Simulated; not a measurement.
**SnO (model structure, started from the h-BN type, P6₃/mmc, No. 194, 4 atoms in the cell): properties by level of theory**

| level (code) | equilibrium lattice constant a (Å) | lattice parameter c (Å) | cohesive energy (eV/atom) |
|---|---|---|---|
| LDA | 4.079 | 5.066 | 4.89 |
| PBE | 4.172 | 5.238 | 3.95 |
| PBEsol | 4.115 | 5.128 | 4.31 |
| PBE-D3(BJ) | 4.141 | 5.194 | 4.16 |
| r²SCAN | 4.127 | 5.187 | 3.77 |
| r²SCAN+rVV10 | 4.110 | 5.160 | 3.93 |

At PBE-D3(BJ) the runs warned that an interatomic distance lies near a switch of the dispersion term, which can move the cell at that level.

The program's density-functional and Hartree–Fock values are scalar-relativistic unless marked +SOC, with PAW data made under PBE.

Free atoms are spin-polarised, in the lowest state found; at levels without +SOC their spin–orbit coupling is left out.

The computed numbers hold no vibrational or temperature effects.

A model structure was made by putting elements into a prototype or built by hand; it is no filed structure, need not be a known phase, and can be a saddle point held by its symmetry.

The program is a quantum-chemistry and plane-wave code.
